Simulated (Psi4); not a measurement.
Psi4 1.11, TPSS/def2-svp: Al(NCO)(NMe2)(OH) (C[N](C)[Al]([OH])[N]=C=O), 15 atoms. The geometry is a generated start, not checked to be a minimum at this level.

task: energy
method: tpss
basis: def2-svp
memory: 3 GB
maxiter: 100
keys of the molecule block: symmetry c1
scf_type: df (default)
guess: auto, which took SAD (default)
scf_initial_accelerator: adiis (default)
e_convergence: 1e-06 (default)
d_convergence: 1e-06 (default)
dft_radial_points: 75 (default)
dft_spherical_points: 302 (default)
basis functions: 151
grid points: 320358

```xyz
15

Al    -0.0617     1.1213    -0.4738
N      1.5523     1.3289    -1.2302
C      2.6777     1.3957    -1.6144
O      3.7666     1.4713    -2.0018
N     -0.4116    -0.4522     0.3122
C     -1.6413    -0.7513     1.0202
C      0.5340    -1.5477     0.3492
H     -2.1547    -1.6097     0.5694
H     -1.4394    -0.9890     2.0716
H     -2.3019     0.1131     0.9780
H      0.8144    -1.7925     1.3804
H      0.1083    -2.4485    -0.1101
H      1.4328    -1.2670    -0.1996
O     -1.1510     2.3388    -0.5058
H     -1.7243     3.0890    -0.5453
```

One run each on 2 threads. Values of diis_max_vecs tried: 3, 6, 10 (default), 20.

**Question.** Which value of diis_max_vecs needs the fewest SCF iterations, and what happens away from it?

**Answer.** Fewest SCF iterations, within one of each other: 6 with 12, 10 (default) with 11, 20 with 11. The count rises to 30 at 3. All converge to one solution.

```
diis_max_vecs  SCF iterations            end
-------------  --------------  -------------
3                          30  same solution
6                          12  same solution
10 (default)               11  same solution
20                         11  same solution
```
